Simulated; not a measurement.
Surface energy of the (001) surface of NbP in its 1x1 cell (cut with top plane P, bottom plane Nb), outermost plane spacing 0.94 Å in the ideal cut, worked from total energies, which count from the potentials' own zero.

Method: PBE (plane waves to 420 eV, PAW).

Model: 8-atom slab, Nb4P4, 9.5 Å thick at the start (thin: gaps and levels are the slab's own), 11x11x1 mesh, Fermi-Dirac 0.1 eV, dipole correction, all atoms relaxed; held to the start's symmetry, so lower structures may exist; no spin, no spin-orbit, no U.

```
quantity                                                value
---------------------------------------------  --------------
slab, Nb4P4                                    -21237.0044 eV
bulk cell, Nb2P2, on the slab's in-plane mesh  -10620.0641 eV
area of one face                                    11.202 Å²
```

Problem. What surface energy follows, as the mean over the slab's two faces?

Solution. the slab holds N = 2 bulk cells, so E(slab) − N·E(bulk) = 3.124 eV. Divided by 2A = 22.40 Å² this is 139.4 meV/Å², and with 1 eV/Å² = 16.02 J/m², γ = 2.23 J/m².
